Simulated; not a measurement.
Start from CrAs in the NiAs type structure (space group P6_3/mmc, No. 194; a = 3.5781 Å, c = 5.5151 Å; ferromagnetic; a cell from a computed database, its experimental status unchecked).

Method: PBEsol (PAW, no spin-orbit coupling).

One change was made to it. Results:

```json
[
 {"quantity": "c/a ratio", "base": "1.541", "after": "1.545"},
 {"quantity": "lattice parameter a", "base": "3.578 Å", "after": "3.546 Å"},
 {"quantity": "largest site moment", "base": "2.16 μB", "after": "2.07 μB"}
]
```

Question: Which change produced these results?
A) pressure 10 GPa
B) pressure 7.5 GPa
C) pressure 3 GPa

Answer: C, pressure 3 GPa. For comparison, the lattice parameter a in the other runs: pressure 7.5 GPa gives 3.494 Å; pressure 10 GPa gives 3.462 Å.

The magnetic state is the one reached from the starting moments; the real material's order can differ, and small cells can't hold many antiferromagnetic ones. Load acts through the strain it causes; cell and atoms are relaxed under it. Whether these cells are dynamically stable was not tested. Competing high-pressure phases were not computed.
